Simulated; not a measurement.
**Input and output of a self-consistent single point for CdSe (P6_3mc, 4 atoms in the cell) (unnamed code)**

Method of the run: PBE, PAW files (plane waves; the unnamed code).

Input:

Unnamed-code input:
```yaml
crystal:
  lattice:
    - [4.346090, 0.000000, 0.000000]
    - [-2.173045, 3.763824, 0.000000]
    - [0.000000, 0.000000, 7.089840]
  atoms:
    - { symbol: Cd, position_ang: [2.173047, 1.254607, 3.544566] }
    - { symbol: Cd, position_ang: [-0.000002, 2.509217, 7.089486] }
    - { symbol: Se, position_ang: [2.173047, 1.254607, 6.210062] }
    - { symbol: Se, position_ang: [-0.000002, 2.509217, 2.665142] }
basis:
  ecutwfc: 420.0 eV
kpoints:
  mp_grid:
    grid: [7, 7, 4]
hamiltonian:
  xc: pbe
  pseudopotentials:
    paw: { folder: ./paw }
    kind: paw
scf:
  occupations:
    method: fixed
output:
  forces: true
  eigenvalues: true
  stress: true
```

Output, abridged:

```
WARN the atoms were moved onto the symmetric positions of the space group found under crystal.symmetry.tolerance 1.0e-5 (fractional …
WARN dft: RAYON_NUM_THREADS=1 ignored (pool sized by the plan → 1); use --threads N
Pseudopotentials: kind: paw
Pseudopotential: Cd, paw, valence charge 20
Pseudopotential: Se, paw, valence charge 16
Crystal: 4 atoms, lattice volume = 115.975 Å³
Basis set: ecut = 420 eV, 2297 PW (Γ), exchange–correlation on 60×60×96 points (8 copies of the dense FFT grid, shifted against one another)
Bands: 44, of which v1, the nominal top of the filled ones, is band 36 counted from 1 (35 counted from 0)
Symmetry: 12 space group operations
Space group: P63mc (ITA 186), of the structure as read, at distance tolerance 4.9e-5 Å
k-points: 24 of 196 (time reversal used)
Initial density: superposition of atomic densities (chi_scale 0.1, normalization cell, long waves kept (reshape's long-wave potential 0.00 eV rms))
Initial wavefunctions: pseudopotential atomic-orbital guess
Eigensolver: davidson
Functional: x = pbe(κ = 0.804, μ = 0.2195149727645171), c = pbe(β = 0.06672455060314922)
SCF iter   1: F=—  HF=-27450.835281 eV  |F-HF|=—  |Δ(HF+E_count)|=         —  Δρ=5.03e-2  dr2=2.92e0  ethr=3.10e-3  ⟨swp⟩=4.7  Hψ=3205  notcnv=0  defer=142
all-band conjugate gradients solve this SCF's bands
preconditioner: auto → Resta (q_TF=auto, 2.520 Å⁻¹)
SCF iter   2: F=—  HF=-27449.839479 eV  |F-HF|=—  |Δ(HF+E_count)|=   9.96e-1  Δρ=1.83e-2  dr2=2.79e-1  ethr=3.10e-3  ⟨swp⟩=3.0  Hψ=1786  notcnv=0  defer=101
SCF iter   3: F=—  HF=-27449.747257 eV  |F-HF|=—  |Δ(HF+E_count)|=   9.22e-2  Δρ=8.04e-3  dr2=5.06e-2  ethr=3.88e-4  ⟨swp⟩=3.0  Hψ=1828  notcnv=0  defer=141
SCF iter   4: F=—  HF=-27449.738565 eV  |F-HF|=—  |Δ(HF+E_count)|=   8.69e-3  Δρ=1.18e-3  dr2=3.59e-3  ethr=7.03e-5  ⟨swp⟩=2.2  Hψ=1758  notcnv=0  defer=144
SCF iter   5: F=—  HF=-27449.739072 eV  |F-HF|=—  |Δ(HF+E_count)|=   5.07e-4  Δρ=6.09e-4  dr2=5.40e-4  ethr=4.99e-6  ⟨swp⟩=2.0  Hψ=1704  notcnv=0  defer=144
SCF iter   6: F=—  HF=-27449.739500 eV  |F-HF|=—  |Δ(HF+E_count)|=   4.28e-4  Δρ=2.45e-4  dr2=1.11e-4  ethr=7.49e-7  ⟨swp⟩=2.0  Hψ=1704  notcnv=0  defer=144
SCF iter   7: F=—  HF=-27449.739729 eV  |F-HF|=—  |Δ(HF+E_count)|=   2.29e-4  Δρ=4.88e-5  dr2=3.50e-6  ethr=1.54e-7  ⟨swp⟩=2.0  Hψ=1464  notcnv=0  defer=143
SCF iter   8: F=—  HF=-27449.739710 eV  |F-HF|=—  |Δ(HF+E_count)|=   1.86e-5  Δρ=1.07e-5  dr2=1.58e-7  ethr=4.86e-9  ⟨swp⟩=2.0  Hψ=1674  notcnv=0  defer=79
SCF iter   9: F=-27449.739711 eV  HF=-27449.739711 eV  |F-HF|=2.43e-8  |Δ(HF+E_count)|=   6.17e-7  Δρ=2.11e-6  dr2=8.25e-9  ethr=1.39e-10  ⟨swp⟩=10.8  Hψ=5646  notcnv=0
SCF 1 converged in 9 iterations: F = -27449.739711 eV  dr2 = 8.25e-9
SCF converged after 9 iterations
Free energy (F): -27449.739711 eV
Harris-Foulkes:  -27449.739711 eV  (|F-HF|=2.43e-8)
Internal energy: -27449.739711 eV  (E = F + TS)
E sigma→0 (E₀):  -27449.739711 eV
Fermi energy:    6.874445 eV
--- Per-component energies (eV) ---
  E_band       = -1818.503585
  E_kinetic    = 1102.252400
  E_local      = -13415.038927  (includes V_loc(G=0)·N_el)
  E_nonlocal   = -468.421276
  E_hartree    = 6513.328289
  E_xc         = -483.551298
  E_vxc        = -573.157240  (∫ρ·V_xc dr)
  E_paw        = -12458.726763  (= ΣΔE_a)
  E_vpaw       = -1490.794973  (= ΣTr[D̂ρ^β])
  E_aug_tail   = -0.000107  (compensation charges beyond the density's cutoff)
  E_ewald      = -8239.582030
  E_smearing   = -0.000000  (= −TS)
  E_closure    = 0.000000  (closes the sum)
  Σ components = -27449.739711   (vs F -27449.739711, Δ=0.00e0)
--- Forces (eV/Å), atoms counted from 1 ---
  atom   1  Cd     0.00000000     0.00000000     0.00513670
  atom   2  Cd     0.00000000    -0.00000000     0.00513670
  atom   3  Se     0.00000000     0.00000000    -0.00514636
  atom   4  Se     0.00000000    -0.00000000    -0.00514636
  max |Σ_I F_I| component: 1.93e-5 eV/Å
--- Stress (GPa, compression-positive) ---
        1.233602       0.000000       0.000000
        0.000000       1.233602       0.000000
       -0.000000       0.000000       1.237846
  P = ⅓ Tr σ = 1.2350 GPa (12.350 kbar)
  The stress holds the Pulay correction. Without it, at fixed plane waves, as pw.x and ABINIT print it: P = 1.2114 GPa
--- Band table (eV; the first three rows and the last of 24) ---
  k-point 0: bands = ["-94.7038", "-94.7038", "-55.7672", "-55.7672", "-55.7671", "-55.7671", "-55.7671", "-55.7668", "-39.7216", "-39.7215", "-39.7211", "-39.7211", "-39.7211", "-39.7211", "-39.7182", "-39.7182", "-39.7182", "-39.7182", "-5.5582", [...]
  k-point 1: bands = ["-94.7038", "-94.7038", "-55.7672", "-55.7672", "-55.7671", "-55.7671", "-55.7670", "-55.7669", "-39.7216", "-39.7215", "-39.7211", "-39.7211", "-39.7211", "-39.7211", "-39.7182", "-39.7182", "-39.7182", "-39.7182", "-5.5063", [...]
  k-point 2: bands = ["-94.7038", "-94.7038", "-55.7671", "-55.7671", "-55.7671", "-55.7671", "-55.7670", "-55.7670", "-39.7215", "-39.7215", "-39.7211", "-39.7211", "-39.7211", "-39.7211", "-39.7182", "-39.7182", "-39.7182", "-39.7182", "-5.3812", [...]
  k-point 23: bands = ["-94.7038", "-94.7038", "-55.7673", "-55.7673", "-55.7672", "-55.7672", "-55.7669", "-55.7669", "-39.7215", "-39.7215", "-39.7212", "-39.7212", "-39.7211", "-39.7211", "-39.7182", "-39.7182", "-39.7182", "-39.7182", "-5.1310", [...]
```

The run converged in 9 iterations.

The starting cell comes from a database of computed structures (which also holds hypothetical and non-ambient phases and stackings), without a prior relaxation at this level. The unnamed code's pressure includes its estimate of the finite-basis (Pulay) stress.
